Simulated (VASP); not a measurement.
SiC: transverse stress against strain

SiC (zinc blende, F-43m, 10.360 Å³/atom and stress up to 0.27 GPa in the relaxed cell, cube axes along x, y and z) under a strain ε along a cube axis (axis z), the other axes held. PBEsol in VASP (plane waves, PAW), 600 eV, 12×12×12 Γ-centred mesh, Gaussian smearing 0.05 eV; ions are relaxed, or left where forces stay under 0.02 eV/Å, within the symmetry of each cell. Stress is positive for a compressed cell.

Here s stands for strain and y for stress xx.

| strain (%) | stress xx (GPa) |
|---|---|
| -3.00 | ? |
| -1.50 | 1.91 |
| -1.00 | 1.16 |
| -0.50 | 0.43 |
| 0.00 | -0.27 |
| 0.50 | -0.93 |
| 1.00 | -1.57 |
| 1.50 | -2.18 |

Question: Using a straight line, estimate the missing y at s = -3.00 from the other rows, showing the fit.

Answer: Means: s 0, y -0.207. About the means, the sum of products is -9.5450 and the sum of squares of s is 7.0000; the slope is their ratio. Least squares gives y = -0.207 - 1.3636·s. Residuals (row less fit): 0.072, 0.003, -0.045, -0.063, -0.041, 0.001, 0.072; standard error 0.060 (degrees of freedom: 5). The slope gives the elastic constant C12 = 136 ± 2 GPa (± standard error of the fit, which holds the terms cut off). At the withheld row, y = -0.207 - 1.3636 × (-3.0) = 3.884 GPa. The calculation gives 4.38 GPa, 0.496 GPa above the prediction (7.6 % of the range of y in the table). The row lies outside the fitted rows, so this is an extrapolation. From the scatter of the fitted rows alone, a prediction at this place has a standard error of 0.094 GPa, so the miss is 5.3 times that.

A polynomial of degree 2 through the 12 other runs of the series gives 4.36 there, so most of the miss is curvature that the fit leaves out. Rows are the converged runs of the series near zero and its far end, less any whose ions stayed unrelaxed beside relaxed ones; series whose fitted rows scatter by over a few per cent of the range, as at a crossing or softening among them, aren't shown in this form. Most that stay on the fit to the last digits aren't either.
